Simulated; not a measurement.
Start of a relaxation of a free zigzag chain of Fe atoms:

```xyz
2
Lattice="12.5000 0.0000 0.0000 0.0000 11.0000 0.0000 0.0000 0.0000 3.8250" Properties=species:S:1:pos:R:3 pbc="T T T"
Fe     5.6312     5.5000     0.0000
Fe     6.8687     5.5000     1.9125
```
Starting moments (μB, in the order of the record's atoms Fe Fe): 3.0 3.0.

These are PBE (plane waves to 420 eV, PAW) values and carry that method's errors. Mesh 1×1×80. Collinear spin, started with parallel moments. One-dimensional cell, images about 11 Å apart. A hypothetical model. No Hubbard term is applied. Fermi–Dirac width 0.02 eV. Atoms and the period are free.

### Question
What does it relax into, and how much energy is released?

### Answer
The free energy falls by 1.563 eV a period.

```xyz
2
Lattice="12.5000 0.0000 0.0000 0.0000 11.0000 0.0000 0.0000 0.0000 2.5258" Properties=species:S:1:pos:R:3 pbc="T T T"
Fe     5.3262     5.5000     0.0000
Fe     7.1738     5.5000     1.2629
```
